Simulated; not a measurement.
**Response to strain in Cs2AgBiBr6**

Take Cs2AgBiBr6 (space group Fm-3m, No. 225; a = 10.996 Å) as the base. Axes: x, y, z lie along the cube axes.

Strains are applied to the cell and any free atomic positions relax.

The values are results of an electronic-structure code, LDA, PAW, cutoff 420 eV, without spin-orbit coupling, not measurements.

Notes on the quantities. energy relative to the base: free energy F.

```tsv
change	smallest direct gap	band gap	energy relative to the base	gap character
base	2.20 eV	0.94 eV	0 meV/atom	–
tensor shear ε_xy = +0.80 %	___	___	+0.2 meV/atom	indirect, T → R
tensor shear ε_xy = +1.60 %	___	0.92 eV	+0.8 meV/atom	indirect, X → R
tensor shear ε_xy = +2.00 %	2.13 eV	___	+1.3 meV/atom	indirect, X → R
tensor shear ε_xy = +1.20 %	2.15 eV	0.92 eV	+0.5 meV/atom	indirect, T → R
tensor shear ε_xy = +0.40 %	2.19 eV	0.94 eV	+0.1 meV/atom	indirect, T → R
```

### Question
Some entries are withheld; estimate them.

### Answer

- tensor shear ε_xy = +0.80 %, smallest direct gap: 2.18 eV
- tensor shear ε_xy = +0.80 %, band gap: 0.93 eV
- tensor shear ε_xy = +1.60 %, smallest direct gap: 2.14 eV
- tensor shear ε_xy = +2.00 %, band gap: 0.91 eV

With Bi present, leaving out spin-orbit coupling can change the band edges. No phonon test of stability was made. Labels are those of the standard path for the cell's own space group.
